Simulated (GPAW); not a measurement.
```xyz
8
Lattice="4.0671 0.0000 0.0000 0.0000 4.0671 0.0000 0.0000 0.0000 8.7975" Properties=species:S:1:pos:R:3 pbc="T T T"
Cu     2.0589     2.0312     4.4309
Cu     0.0574    -0.0302     4.4310
La     1.9875     0.0355     1.2713
La    -0.0820     2.0092     7.5353
Se     2.0426    -0.0058     5.8827
Se     0.0309     2.0583     2.9065
O      2.0817     2.0495     0.0122
O     -0.0428    -0.0135    -0.0774
```

Computed with LDA (Perdew-Wang 92), GPAW PAW datasets LDA (gpaw-data 1.0.1) (plane waves; GPAW).

The set-up and first iterations of a GPAW log for LaCuSeO (P1, 8 atoms in the cell):

```
Input parameters:
  convergence: {bands: -2}
  kpts: {gamma: True,
         size: (3, 3, 2)}
  maxiter: 100
  mode: {ecut: 900.0000000000001,
         name: pw}
  nbands: -4
  occupations: {fixmagmom: False,
                name: fermi-dirac,
                width: 0.0}
  symmetry: {symmorphic: False,
             tolerance: 0.0005}

species:
  Cu:
    name: Copper
    Z: 29.0
    valence: 11
    core: 18
    charge: 0.0
    file: Cu.LDA.gz

    # Using partial waves for Cu as LCAO basis

  La:
    name: Lanthanum
    Z: 57.0
    valence: 11
    core: 46
    charge: 0.0
    file: La.LDA.gz

    # Using partial waves for La as LCAO basis

  Se:
    name: Selenium
    Z: 34.0
    valence: 6
    core: 28
    charge: 0.0
    file: Se.LDA.gz

    # Using partial waves for Se as LCAO basis

  O:
    name: Oxygen
    Z: 8.0
    valence: 6
    core: 2
    charge: 0.0
    file: O.LDA.gz

    # Using partial waves for O as LCAO basis

   [... lines left out ...]

Hamiltonian:
  XC and Coulomb potentials evaluated on a 60*60*126 grid
  External potential:
    NoExternalPotential

Number of atoms: 8
Number of atomic orbitals: 74
Number of bands in calculation: 38
Number of valence electrons: 68
Bands to converge: 36

Density initialized from atomic densities
  38 bands from LCAO basis set

Atomic positions and initial magnetic moments

Positions:
   0 Cu     2.058935    2.031221    4.430949    ( 0.0000,  0.0000,  0.0000)
   1 Cu     0.057411   -0.030182    4.431019    ( 0.0000,  0.0000,  0.0000)
   2 La     1.987471    0.035465    1.271265    ( 0.0000,  0.0000,  0.0000)
   3 La    -0.082005    2.009247    7.535331    ( 0.0000,  0.0000,  0.0000)
   4 Se     2.042642   -0.005779    5.882686    ( 0.0000,  0.0000,  0.0000)
   5 Se     0.030914    2.058251    2.906465    ( 0.0000,  0.0000,  0.0000)
   6 O      2.081686    2.049536    0.012185    ( 0.0000,  0.0000,  0.0000)
   7 O     -0.042811   -0.013519   -0.077392    ( 0.0000,  0.0000,  0.0000)

Unit cell:
           periodic     x           y           z      points  spacing
  1. axis:    yes    4.067120    0.000000    0.000000    30     0.1356
  2. axis:    yes    0.000000    4.067120    0.000000    30     0.1356
  3. axis:    yes    0.000000    0.000000    8.797500    63     0.1396

  Lengths:   4.067120   4.067120   8.797500
  Angles:   90.000000  90.000000  90.000000

Effective grid spacing dv^(1/3) = 0.1369
     iter     time        total  log10-change:
                         energy   eigst   dens
iter:   1 --:--:--   -63.765028   +0.76
iter:   2 --:--:--   -59.579976   +0.06  -1.18
iter:   3 --:--:--   -56.341306   +0.75  -1.19
iter:   4 --:--:--   -57.221264   +0.54  -1.32
iter:   5 --:--:--   -57.072400   +0.21  -1.40
```

Will this run converge, and how will it end?

The run ended unconverged after 100 iterations. It gives no final result for the task that was set. The log goes on:

```
   [... 2 lines left out ...]
iter:   8 --:--:--   -56.948150   +0.06  -1.58
iter:   9 --:--:--   -56.518990   -0.17  -1.83
iter:  10 --:--:--   -56.580128   -0.92  -2.24
   [... lines left out ...]
iter:  99 --:--:--   -56.552639c  -6.25  -9.84c
iter: 100 --:--:--   -56.552639c  -6.26  -9.87c

Did not converge!

Here are some tips:

1) Make sure the geometry and spin-state is physically sound.
2) Use less aggressive density mixing.
3) Solve the eigenvalue problem more accurately at each scf-step.
4) Use a smoother distribution function for the occupation numbers.
5) Try adding more empty states.
6) Use enough k-points.
7) Don't let your structure optimization algorithm take too large steps.
8) Solve the Poisson equation more accurately.
9) Better initial guess for the wave functions.

See details here:

    https://gpaw.readthedocs.io/documentation/convergence.html
Traceback (most recent call last):
   [... frames left out ...]
gpaw.KohnShamConvergenceError: Did not converge!  See text output for help.
```

The starting cell comes from a database of published, mostly measured structures (it also holds non-ambient and calculated ones), without a prior relaxation at this level. Its atoms were displaced at random from the sites of space group no. 129.

The run was DFT LDA (Perdew-Wang 92), plane waves, GPAW PAW datasets LDA (gpaw-data 1.0.1). Main settings of its input:

- mode: pw
- ecut: 900 eV
- xc: LDA
- kpts: 3 3 2
- mesh shift (steps): 0 0 0
- occupations.name: fermi-dirac
- occupations.width: 0 eV
- nbands: -4
- convergence.bands: -2
- symmetry.symmorphic: false
- symmetry.tolerance: 0.0005
- maxiter: 100
